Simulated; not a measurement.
The reference is HgTe in the zinc blende structure (space group F-43m, No. 216; a = 6.6507 Å). Axes: x, y, z lie along the cube axes.

All numbers come from PBE (PAW; 420 eV plane waves; without spin-orbit coupling).

Strains are applied to the cell and any free atomic positions relax.

One change was made to it. Results:

| quantity | base | after |
|---|---|---|
| valley order (the lowest conduction-band minima on the path, energy above the VBM, named in the base's zone) | – | Γ 0.01 eV; L along [1-1-1] 0.59 eV; L along [111] 0.75 eV |
| energy relative to the base (free energy F) | 0 meV/atom | +1.2 meV/atom |
| largest internal atomic displacement | – | 0.015 Å |
| shortest interatomic distance | 5.442 bohr | 5.433 bohr |

Name the change that was made.
(A) tensor shear ε_xy = +1.14 %
(B) tensor shear ε_xy = +1.71 %
(C) tensor shear ε_xy = +2.00 %

A, tensor shear ε_xy = +1.14 %. For comparison, the valley order in the other runs: tensor shear ε_xy = +2.00 % gives Γ 0.01 eV; L along [1-1-1] 0.50 eV; L along [111] 0.78 eV; tensor shear ε_xy = +1.71 % gives Γ 0.01 eV; L along [1-1-1] 0.53 eV; L along [111] 0.77 eV.

With Hg and Te present, leaving out spin-orbit coupling can change the band edges. Stability against distortions was not tested. All final runs are without spin polarisation.
